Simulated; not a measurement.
A structure of SnS2 on SnS2 on SnS2 on SnS2 (SnS2 octahedral (1T); facing atoms over hollows or bridges) off equilibrium:

```xyz
12
Lattice="3.6643 0.0000 0.0000 -1.8321 3.1734 0.0000 0.0000 0.0000 39.1400" Properties=species:S:1:pos:R:3 pbc="T T T"
S      1.8321     1.0578     9.0000
Sn     0.0000     0.0000    10.4800
S      0.0000     2.1156    11.9600
S      1.8321     1.0578    15.0600
Sn     0.0000     0.0000    16.5400
S      0.0000     2.1156    18.0200
S      1.8321     1.0578    21.1200
Sn     0.0000     0.0000    22.6000
S      0.0000     2.1156    24.0800
S      1.8321     1.0578    27.1800
Sn     0.0000     0.0000    28.6600
S      0.0000     2.1156    30.1400
```

The numbers are results of PBE+D3(BJ) (plane waves to 420 eV, PAW), not measurements. Scalar-relativistic, without spin–orbit coupling. Its k-point mesh 9×9×1, Fermi–Dirac width 0.01 eV. A dipole correction is on.

### Question
What forces act on the atoms (eV/Å, in the order given)?

### Answer
| atom | Fx | Fy | Fz |
|---|---|---|---|
| S1 | 0.000 | 0.000 | -0.037 |
| Sn2 | 0.000 | 0.000 | 0.034 |
| S3 | 0.000 | 0.000 | 0.069 |
| S4 | 0.000 | 0.000 | -0.060 |
| Sn5 | 0.000 | 0.000 | 0.001 |
| S6 | 0.000 | 0.000 | 0.060 |
| S7 | 0.000 | 0.000 | -0.060 |
| Sn8 | 0.000 | 0.000 | -0.001 |
| S9 | 0.000 | 0.000 | 0.059 |
| S10 | 0.000 | 0.000 | -0.069 |
| Sn11 | 0.000 | 0.000 | -0.034 |
| S12 | 0.000 | 0.000 | 0.037 |
